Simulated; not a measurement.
For YGe₂ (model structure, started from the Al2Cu type, P4/mmm, No. 123, 6 atoms in the cell that was run, which is twice the primitive cell that a and c describe), PBEsol (plane waves, PAW) gives:

* **lattice constant a**: 3.914 Å
* **c axis length**: 4.417 Å
* **enthalpy of formation**: -0.541 eV/atom

What does PBE-D3(BJ) (plane waves, PAW) give for the same quantities?


- lattice constant a: 3.925 Å (goes up by 0.3 %)
- lattice parameter c: 4.427 Å (grows by 0.2 %)
- formation enthalpy: -0.535 eV/atom (moves by +0.006 eV/atom)

Changes are worked out from the printed values.

Unless a cell is named, each level is at its own relaxed cell (PBEsol 22.55, PBE-D3(BJ) 22.73 Å³/atom).

The program's density-functional and Hartree–Fock values are scalar-relativistic unless marked +SOC, with PAW data made under PBE.

A model structure was made by putting elements into a prototype or built by hand; it is no filed structure, need not be a known phase, and can be a saddle point held by its symmetry.

The program is a first-principles code.
